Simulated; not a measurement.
# Effective masses and thermopower of HfS2 (P-3m1)

Consider the following.

```
HfS2
1.0
    3.63723     0.00000     0.00000
   -1.81862     3.14994     0.00000
    0.00000     0.00000     5.96640
Hf S
1 2
Direct
  0.00000   0.00000   0.00000
  0.66667   0.33333   0.75959
  0.33333   0.66667   0.24041
```

Level of theory: r2SCAN+D4 with spin-orbit coupling, rigid bands (plane waves, PAW). Cell: cell and atoms relaxed with r2SCAN+d4.

```json
{
  "band_gap": "1.43 eV",
  "electron conductivity mass (300 K, dilute)": "0.48 (x), 0.48 (y), 2.6 (z) mₑ",
  "hole conductivity mass (300 K, dilute)": "2.5 (x), 2.5 (y), 0.39 (z) mₑ",
  "effective density of states N_c (300 K)": "8.5e19 cm⁻³",
  "effective density of states N_v (300 K)": "1.7e20 cm⁻³",
  "density_of_states_mass_electrons": "2.3 mₑ",
  "density_of_states_mass_holes": "3.5 mₑ",
  "Seebeck coefficient, n-type 1e19 cm⁻³, 300 K": "-399 μV/K",
  "Seebeck coefficient, p-type 1e19 cm⁻³, 300 K": "432 μV/K",
  "best p-type power factor at 300 K for τ = 10 fs (best axis; densities from 1e16 to 1e21 cm⁻³ tried, whether or not they can be reached)": "27 μW/(cm·K²) at 1e20 cm⁻³"
}
```

Rigid bands; masses and Seebeck coefficients take one relaxation time τ for all states and one kind of carrier; polarons and phonon drag are left out. Geometry: cell and atoms relaxed with r2SCAN+D4.

Computed structure with no diffraction record at hand here (it may be known, metastable or hypothetical): HfS2 (P-3m1).
